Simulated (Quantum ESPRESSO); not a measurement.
Worked example: self-consistent single point of Na (Im-3m, 1 atom in the cell) in Quantum ESPRESSO.

Method of the run: PBE, SSSP 1.1.2 efficiency (PBE) pseudopotentials (plane waves; Quantum ESPRESSO).

The change in words: lattice scaled by 0.985; ecutwfc: 40 Ry → 24 Ry; ecutrho: 320 Ry → 192 Ry. Reference geometry:
```
Na
1.0
   -2.11644     2.11644     2.11644
    2.11644    -2.11644     2.11644
    2.11644     2.11644    -2.11644
Na
1
Direct
  0.00000   0.00000   0.00000
```

Reference input (self-consistent single point, DFT, PBE, plane waves, SSSP 1.1.2 efficiency (PBE) pseudopotentials): ecutwfc = 40 Ry; ecutrho = 320 Ry; occupations = smearing; smearing = methfessel-paxton; degauss = 0.0147 Ry; potentials = {Na: na_pbe_v1.5.uspp.F.UPF}; K_POINTS = automatic 9 9 9 0 0 0; conv_thr = 1e-10 Ry. This run's input differs from it in these lines:

```diff
@@ -12,4 +12,4 @@
  ntyp = 1
- ecutwfc = 40
- ecutrho = 320
+ ecutwfc = 24
+ ecutrho = 192
  occupations = 'smearing'
@@ -24,5 +24,5 @@
 CELL_PARAMETERS {bohr}
-  -3.999490070     3.999490070     3.999490070
-   3.999490070    -3.999490070     3.999490070
-   3.999490070     3.999490070    -3.999490070
+  -3.939496934     3.939496934     3.939496934
+   3.939496934    -3.939496934     3.939496934
+   3.939496934     3.939496934    -3.939496934
 ATOMIC_POSITIONS {crystal}
```

Output (repeated stretches shortened):

```
     Self-consistent Calculation

     iteration #  1     ecut=    24.00 Ry     beta= 0.70

     Threshold (ethr) on eigenvalues was too large:
     Diagonalizing with lowered threshold

     total energy              =     -95.25278665 Ry
     estimated scf accuracy    <       0.00620852 Ry

     iteration #  2     ecut=    24.00 Ry     beta= 0.70

     total energy              =     -95.25440761 Ry
     estimated scf accuracy    <       0.00054914 Ry

     iteration #  3     ecut=    24.00 Ry     beta= 0.70

     total energy              =     -95.25449599 Ry
     estimated scf accuracy    <       0.00002009 Ry

   [... 2 blocks of this kind left out ...]

     iteration #  6     ecut=    24.00 Ry     beta= 0.70

     total energy              =     -95.25449610 Ry
     estimated scf accuracy    <          5.6E-10 Ry

     iteration #  7     ecut=    24.00 Ry     beta= 0.70
     End of self-consistent calculation

     the Fermi energy is     1.6775 ev

!    total energy              =     -95.25449610 Ry
     estimated scf accuracy    <          9.7E-12 Ry
     smearing contrib. (-TS)   =      -0.00000356 Ry
     internal energy E=F+TS    =     -95.25449254 Ry

     convergence has been achieved in   7 iterations

     Forces acting on atoms (cartesian axes, Ry/au):

     atom    1 type  1   force =     0.00000000    0.00000000    0.00000000

     Total force =     0.000000     Total SCF correction =     0.000000

          total   stress  (Ry/bohr**3)                   (kbar)     P=     -323.28
  -0.00219763  -0.00000000  -0.00000000         -323.28       -0.00       -0.00
  -0.00000000  -0.00219763  -0.00000000           -0.00     -323.28       -0.00
  -0.00000000  -0.00000000  -0.00219763           -0.00       -0.00     -323.28

   JOB DONE.
```

The run converged in 7 iterations. Against the reference run the free energy rises by 1.24 eV/atom and the pressure goes from -0.19 to -32.33 GPa. Nearly all of both changes is an artefact of the cutoff, which at 24 Ry is too low for this potential with its semicore states: compression alone would raise the pressure slightly. Neither value describes real sodium.

The starting cell comes from a database of computed structures (which also holds hypothetical and non-ambient phases and stackings), without a prior relaxation at this level. Its lattice was rescaled by a random factor within 2.5 % of one. For this run, on top of that: lattice scaled by 0.985.
